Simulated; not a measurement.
wurtzite GaN, (10-10) cell, strained to GaN -2.0% (held in plane at the lattice of GaN strained by -2 %): strain -2.00 and -2.00 % in plane, +1.27 % along the normal after relaxing.

```
CELL_PARAMETERS angstrom
      3.15377     0.00000     0.00000
      0.00000     5.13885     0.00000
      0.00000     0.00000     5.64485
ATOMIC_POSITIONS crystal
  Ga 0.00000 0.99825 0.99909
  N  0.00000 0.37775 0.99681
  Ga 0.50000 0.49825 0.16758
  N  0.50000 0.87775 0.16986
  Ga 0.50000 0.99825 0.49909
  N  0.50000 0.37775 0.49681
  Ga 0.00000 0.49825 0.66758
  N  0.00000 0.87775 0.66986
```

Values marked by level come from PBE (plane waves to 420 eV, PAW); PBE with spin-orbit coupling (plane waves to 420 eV, PAW); HSE06 (plane waves to 420 eV, PAW); HSE06 with spin-orbit coupling (plane waves to 420 eV, PAW). Geometries and values that name no level are of the first. Values not marked SOC have no spin–orbit coupling; PBE gaps are too small against experiment. Its k-point mesh 10×6×6, Fermi–Dirac width 0.01 eV. HSE06 ran on meshes of its own (6×4×4, 5×3×3); its edges and gaps are taken over the mesh and over extra points off it, mostly where PBE has its edges.

All levels ran on one geometry.

| level | mesh | gap (eV) | valence edge over the mean potential (eV) | conduction edge (eV) |
|---|---|---|---|---|
| PBE | 10×6×6 | 1.84 | 4.46 | 6.30 |
| HSE06 | 6×4×4 | 3.10 | 3.63 | 6.73 |
| PBE+SOC | 10×6×6 | 1.84 | 4.47 | 6.30 |
| HSE06+SOC | 5×3×3 | 3.10 | 3.64 | 6.74 |
